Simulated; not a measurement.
Functionals compared on H on the (0001) surface of wurtzite GaN (2x2 N adatom at H3; a constructed slab, bottom: 3 H on 4 bottom sites), one in a cell of 36 Å², started at the site 'over Ga at depth 1.1 Å #2', in the program (plane waves, PAW). The structure was relaxed with PBE, and H ended bonded to the N adatom (N–H 1.02 Å, nearest Ga 2.80 Å), so the energies are for H on N, not on Ga; the other rows are single points on it, each with its references at the same level. Cutoff 420 eV (500 eV for r2SCAN). The points keep PBE's geometry, so the relaxation of a polaron and the settling of charge on one site are left out.

Host crystal: wurtzite GaN, with a band gap (PBE, scalar-relativistic without spin-orbit coupling).

Model: 45-atom slab, 13.4 Å thick at the start with caps and adatoms under the adsorbate (thin: gaps and levels are the slab's own), 4x4x1 mesh, Fermi-Dirac 0.01 eV, dipole correction, 23 atoms held, the rest relaxed; no symmetry held; spin-polarised, ending with about 0.1 μB a cell, a value that depends on the mesh; orders that need a larger cell were not tried, no spin-orbit, no U, no dispersion correction. The slab shows no gap over 0.04 eV on its mesh. It is one chosen start, not shown to be the lowest state of the adsorbate. These notes are the PBE run's. r2SCAN: The program's check for a lower electronic state was not made. Adsorption energies are against ½ H2(g). A negative adsorption energy means that the adsorbate is more stable on the surface than in its reference.

| functional | adsorption energy (eV) |
|---|---|
| PBE | -1.49 |
| RPBE | -1.34 |
| r2SCAN | -1.49 |

The program is a first-principles code.
